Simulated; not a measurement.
Output of an unnamed-code run (abridged):

```
WARN basis.ecutwfc = 420 eV, the default
WARN dft: RAYON_NUM_THREADS=1 ignored (pool sized by the plan → 1); use --threads N
Pseudopotentials: kind: paw
Pseudopotential: Cl, paw, valence charge 7
Pseudopotential: Zr, paw, valence charge 12
Crystal: 10 atoms, lattice volume = 278.192 Å³
Basis set: ecut = 420 eV, 5459 PW (Γ), exchange–correlation on 90×100×90 points (8 copies of the dense FFT grid, shifted against one another)
Bands: 50, of which v1, the nominal top of the filled ones, is band 40 counted from 1 (39 counted from 0)
Symmetry: 4 space group operations
Space group: P2/c (ITA 13), of the structure as read, at distance tolerance 6.5e-5 Å
k-points: 16 of 64
PAW frozen core: Cl, regenerated for the run's functional, and the local potential with it
PAW frozen core: Zr, regenerated for the run's functional, and the local potential with it
Initial density: superposition of atomic densities (neutral atoms: chi_scale 0, normalization atom), corrected by the library's trained network
Initial wavefunctions: pseudopotential atomic-orbital guess
Eigensolver: davidson
Functional: x = pbesol(κ = 0.804, μ = 0.12345679012345678), c = pbesol(β = 0.046)
SCF iter   1: F=—  HF=-16761.667290 eV  |F-HF|=—  |Δ(HF+E_count)|=         —  Δρ=4.49e-3  dr2=1.03e-1  ethr=1.77e-3  ⟨swp⟩=6.9  Hψ=3326  notcnv=0
all-band conjugate gradients solve this SCF's bands
preconditioner: auto → Resta (q_TF=auto, 2.217 Å⁻¹)
SCF iter   2: F=—  HF=-16761.645846 eV  |F-HF|=—  |Δ(HF+E_count)|=   2.14e-2  S|Δr|=    0.00e0  Δρ=1.52e-3  dr2=5.71e-3  ethr=1.29e-4  ⟨swp⟩=2.0  Hψ=1518  notcnv=0
SCF iter   3: F=—  HF=-16761.645591 eV  |F-HF|=—  |Δ(HF+E_count)|=   2.55e-4  S|Δr|=    0.00e0  Δρ=7.63e-4  dr2=1.38e-3  ethr=7.14e-6  ⟨swp⟩=2.0  Hψ=1337  notcnv=0
SCF iter   4: F=—  HF=-16761.645749 eV  |F-HF|=—  |Δ(HF+E_count)|=   1.57e-4  S|Δr|=    0.00e0  Δρ=1.34e-4  dr2=4.67e-5  ethr=1.73e-6  ⟨swp⟩=2.1  Hψ=1378  notcnv=0
SCF iter   5: F=—  HF=-16761.645485 eV  |F-HF|=—  |Δ(HF+E_count)|=   2.64e-4  S|Δr|=    0.00e0  Δρ=3.26e-5  dr2=3.27e-6  ethr=5.84e-8  ⟨swp⟩=2.0  Hψ=1041  notcnv=0
SCF iter   6: F=—  HF=-16761.645490 eV  |F-HF|=—  |Δ(HF+E_count)|=   4.93e-6  S|Δr|=    0.00e0  Δρ=8.54e-6  dr2=2.33e-7  ethr=4.09e-9  ⟨swp⟩=2.0  Hψ=1140  notcnv=0
SCF iter   7: F=-16761.645490 eV  HF=-16761.645490 eV  |F-HF|=2.94e-8  |Δ(HF+E_count)|=   6.02e-7  S|Δr|=    0.00e0  Δρ=1.59e-6  dr2=1.00e-8  ethr=1.25e-10  ⟨swp⟩=8.8  Hψ=3320  notcnv=0
SCF 1 converged in 7 iterations: F = -16761.645490 eV  dr2 = 1.00e-8
SCF converged after 7 iterations
Stability not checked (fill_not_monotonic)
Free energy (F): -16761.645490 eV
Harris-Foulkes:  -16761.645490 eV  (|F-HF|=2.94e-8)
Internal energy: -16761.645490 eV  (E = F + TS)
E sigma→0 (E₀):  -16761.645490 eV
Fermi energy:    3.615435 eV
Step filling:    the computed levels leave a gap of 3.6636 eV = 26.9 smearing widths
--- Per-component energies (eV) ---
  E_band       = -646.758297
  E_kinetic    = 1948.543984
  E_local      = -4798.033267  (includes V_loc(G=0)·N_el)
  E_nonlocal   = 389.746132
  E_hartree    = 1649.701512
  E_xc         = -1166.400561
  E_vxc        = -1348.247278  (∫ρ·V_xc dr)
  E_paw        = -10932.042279  (= ΣΔE_a)
  E_vpaw       = -138.172762  (= ΣTr[D̂ρ^β])
  E_aug_tail   = 0.000800  (compensation charges beyond the density's cutoff)
  E_ewald      = -3854.120709
  E_core_change = 0.958898  (= ΣΔE_core)
  E_smearing   = 0.000000  (= −TS)
  E_closure    = -0.000000  (closes the sum)
  Σ components = -16761.645490   (vs F -16761.645490, Δ=0.00e0)
--- Forces (eV/Å), atoms counted from 1 ---
  atom   1  Cl    -0.07286334    -0.01154487     0.03204718
  atom   2  Cl     0.07286334    -0.01154487    -0.03204718
  atom   3  Cl     0.07286334     0.01154487    -0.03204718
  atom   4  Cl    -0.07286334     0.01154487     0.03204718
  atom   5  Zr     0.00000000    -0.24672950    -0.00000000
  atom   6  Zr    -0.00000000     0.24672950     0.00000000
  atom   7  Cl    -0.05983496     0.06435329    -0.05674341
  atom   8  Cl     0.05983496     0.06435329     0.05674341
  atom   9  Cl     0.05983496    -0.06435329     0.05674341
  atom  10  Cl    -0.05983496    -0.06435329    -0.05674341
  max |Σ_I F_I| component: 0.00e0 eV/Å
--- Stress (GPa, compression-positive) ---
        0.277021       0.000000       0.471446
        0.000000       0.431320       0.000000
        0.471446       0.000000       0.034272
  P = ⅓ Tr σ = 0.2475 GPa (2.475 kbar)
  The stress holds the Pulay correction. Without it, at fixed plane waves, as pw.x and ABINIT print it: P = 0.2374 GPa
--- Band table (eV; the first three rows and the last of 16) ---
  k-point 0: bands = ["-46.1309", "-46.1275", "-24.2692", "-24.2506", "-24.2472", "-24.2295", "-24.2138", "-24.2041", "-12.0739", "-11.5615", "-11.4784", "-11.4302", "-11.0754", "-10.9418", "-10.9215", "-10.8923", "-1.6006", "-1.4025", "-1.2322", [...]
  k-point 1: bands = ["-46.1299", "-46.1285", "-24.2670", "-24.2595", "-24.2426", "-24.2357", "-24.2069", "-24.2031", "-11.8926", "-11.6765", "-11.5200", "-11.4819", "-11.0188", "-10.9835", "-10.9346", "-10.8853", "-1.4203", "-1.4024", "-1.1010", [...]
  k-point 2: bands = ["-46.1299", "-46.1285", "-24.2670", "-24.2595", "-24.2425", "-24.2358", "-24.2069", "-24.2031", "-11.9249", "-11.6507", "-11.5222", "-11.4699", "-11.0420", "-10.9528", "-10.9363", "-10.8898", "-1.5092", "-1.3916", "-1.1941", [...]
  k-point 15: bands = ["-46.1309", "-46.1275", "-24.2692", "-24.2505", "-24.2471", "-24.2297", "-24.2140", "-24.2041", "-11.9975", "-11.5724", "-11.4874", "-11.4743", "-11.1144", "-10.9456", "-10.9190", "-10.8794", "-1.5795", "-1.2303", "-1.1662", [...]
```

The structure:

```
CELL_PARAMETERS angstrom
      6.36100     0.00000     0.00000
      0.00000     7.40700     0.00000
     -2.06770     0.00000     5.90442
ATOMIC_POSITIONS crystal
  Cl 0.22630 0.10760 0.99780
  Cl 0.77370 0.10760 0.50220
  Cl 0.77370 0.89240 0.00220
  Cl 0.22630 0.89240 0.49780
  Zr 0.00000 0.16410 0.25000
  Zr 0.00000 0.83590 0.75000
  Cl 0.74480 0.36290 0.02050
  Cl 0.25520 0.36290 0.47950
  Cl 0.25520 0.63710 0.97950
  Cl 0.74480 0.63710 0.52050
```

### Question
Reconstruct the input of this run.

### Answer
Other spellings and defaults could give the same log, and not every line can be read from it. The input that was run (DFT, PBEsol, plane waves, default PAW files made with PBE):

Unnamed-code input:
```yaml
crystal:
  lattice:
    - [6.361000, 0.000000, 0.000000]
    - [0.000000, 7.407000, 0.000000]
    - [-2.067698, 0.000000, 5.904419]
  atoms:
    - { symbol: Cl, position: [0.226300, 0.107600, 0.997800] }
    - { symbol: Cl, position: [0.773700, 0.107600, 0.502200] }
    - { symbol: Cl, position: [0.773700, 0.892400, 0.002200] }
    - { symbol: Cl, position: [0.226300, 0.892400, 0.497800] }
    - { symbol: Zr, position: [0.000000, 0.164100, 0.250000] }
    - { symbol: Zr, position: [0.000000, 0.835900, 0.750000] }
    - { symbol: Cl, position: [0.744800, 0.362900, 0.020500] }
    - { symbol: Cl, position: [0.255200, 0.362900, 0.479500] }
    - { symbol: Cl, position: [0.255200, 0.637100, 0.979500] }
    - { symbol: Cl, position: [0.744800, 0.637100, 0.520500] }
kpoints:
  mp_grid: { grid: [4, 4, 4], shift: [0.5, 0.5, 0.5] }
hamiltonian:
  xc: pbesol
  pseudopotentials: { kind: paw }
scf:
  occupations: { method: cold, width: 0.01 Ry }
output:
  forces: true
  eigenvalues: true
  stress: true
```

The starting cell comes from a database of published, mostly measured structures (it also holds non-ambient and calculated ones), without a prior relaxation at this level. The unnamed code's pressure includes its estimate of the finite-basis (Pulay) stress. The shifted mesh does not hold Γ, so a gap read on it misses any band edge there.

The unnamed code is an electronic-structure program.
